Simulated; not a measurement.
Base system: Si in the diamond structure (space group Fd-3m, No. 227; a = 5.470 Å).

The other end (x = 1) is Sn in the diamond structure (space group Fd-3m, No. 227): 36.87 Å³/atom, gap zero.

Calculations: PBE (PAW; 420 eV plane waves; without spin-orbit coupling), earlier PAW set.

Sn replaces a fraction x of Si; each row is one arrangement (x, atoms in the cell, starting space group or random), fully relaxed.

One change was made to it. Results:

```tsv
quantity	base	after
mixing energy (to 0.01 eV only: unlike meshes or grids)	–	+0.18 eV/atom
deviation of the volume from the linear (Vegard-type) interpolation	–	-2.6 %
shortest interatomic distance	2.369 Å	2.368 Å
```

Problem. What was done to the base?
A. x(Sn) = 0.5, 8 atoms, R3m (arrangement B)
B. x(Sn) = 0.75, 8 atoms, C2/m
C. x(Sn) = 0.625, 8 atoms, Amm2

Solution. A, x(Sn) = 0.5, 8 atoms, R3m (arrangement B). For comparison, the shortest interatomic distance in the other runs: x(Sn) = 0.625, 8 atoms, Amm2 gives 2.525 Å; x(Sn) = 0.75, 8 atoms, C2/m gives 2.550 Å.

These are small ordered cells, not random alloys; other orderings at the same x differ. Stability against distortions was not tested. All final runs are without spin polarisation. A zero or small gap of Sn5Si3 can be the functional's error rather than a property of the material.
